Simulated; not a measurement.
Data:

```yaml
crystal:
  lattice:
    - [4.11244, 0.00000, 0.00000]
    - [0.00000, 2.95148, 3.01665]
    - [0.00000, -2.95148, 3.01665]
  atoms:
    - { symbol: Zr, position: [0.50000, 0.50621, 0.50621] }
    - { symbol: Pb, position: [0.00000, 0.94827, 0.94827] }
    - { symbol: O, position: [0.50000, 0.03063, 0.56180] }
    - { symbol: O, position: [0.50000, 0.56180, 0.03063] }
    - { symbol: O, position: [0.00000, 0.56008, 0.56008] }
```

No spin polarisation.

Method: Kohn–Sham DFT with the r2SCAN functional, run with PAW and 500 eV plane waves, scalar-relativistic without spin-orbit coupling, earlier PAW set. Settings: 8×8×8 k-points, 0.05 eV Fermi–Dirac smearing.

Estimate the hole mass.

0.35 mₑ along x, 0.95 mₑ along y, 0.90 mₑ along z (at Z).

Estimate the band gap.

3.12 eV.

Spin-orbit coupling, missing from the scalar runs, can matter with Pb. Load acts through the strain it causes; cell and atoms are relaxed under it. Masses are band curvatures over ±0.01 Å⁻¹ around the edge. Beyond what the load breaks, stability against distortions was not tested. The cell was made from PbZrO$_{3}$ (space group Amm2, No. 38; a five-atom polar cell, not the antiferroelectric Pbam phase found at room temperature) by this change: uniaxial stress, 1 GPa compression along x.
